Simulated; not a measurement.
# A computed series for Ni2Ge: response to strain and stress

The parent structure is Ni₂Ge (space group P6_3/mmc, No. 194; a = 3.980 Å, c = 5.038 Å; non-magnetic; a cell from a computed database, its experimental status unchecked). Axes: x lies along a and z along c of the hexagonal cell.

Strains are applied to the cell and any free atomic positions relax; under stress the whole cell relaxes.

Method: r2SCAN (plane waves to 500 eV, PAW, no SOC), earlier PAW set.

Candidates:
(a) uniaxial stress, 5 GPa tension along x
(b) uniaxial strain ε_zz = −2.73 %
(c) isotropic strain −5.68 %

Notes on the quantities. energy relative to the base: free energy F.

**Question.** Order them by energy relative to the base, lowest first.

**Answer.** (a) uniaxial stress, 5 GPa tension along x (+5.6 meV/atom), (b) uniaxial strain ε_zz = −2.73 % (+9.1 meV/atom), (c) isotropic strain −5.68 % (+0.260 eV/atom)

Without a gap, meshes like the base's 14×14×9 leave anisotropic stresses uncertain by several tenths of a GPa, and small strain energies with them. Stability under load was not tested beyond the relaxation. Starting moments died away, wholly or in part, for the base; another magnetic solution may exist. The final runs are not spin-polarised.

The program is a code for electronic structure.
